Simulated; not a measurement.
Effect of biaxial strain −0.83 %, plane normal [111], relaxed out of plane on Pt

Start from Pt in the fcc (Cu type) structure (space group Fm-3m, No. 225; a = 3.972 Å; relaxed with 0.1 eV smearing). Axes: x, y, z lie along the cube axes.

One thing is altered: compressive biaxial strain of 0.83 % in the plane normal to [111], as in epitaxy on a mismatched substrate; the out-of-plane cell vector and the atoms relax.

Level of theory: PBE, PAW, cutoff 420 eV, no spin-orbit coupling. Settings: 28×28×28 k-points, 0.1 eV Fermi–Dirac smearing.

The volume per atom drops by 0.11 Å³ to 15.56 Å³ and the space group changes from Fm-3m (No. 225) to R-3m (No. 166). The shortest interatomic distance decreases by 0.0233 Å (2.809 Å → 2.785 Å) and the energy grows by 2.2 meV/atom. The pressure (mean of the normal stresses, compression positive) goes from zero to 1.8 GPa and the band gap stays zero. The out-of-plane strain is +0.98 % and the ratio −ε⊥/ε∥ is 1.18.

Final structure (turned so that z lies along the plane normal):

```
CELL_PARAMETERS angstrom
      2.78536     0.00000     0.00000
      1.39268     2.41219     0.00000
      1.39268    -0.80406     2.31574
ATOMIC_POSITIONS crystal
  Pt 0.00000 0.00000 0.00000
```

Cost of the whole job for the changed cell (relaxation, final SCF and bands): around 100 core-seconds (rough).

Stability against distortions was not tested. All final runs are without spin polarisation.
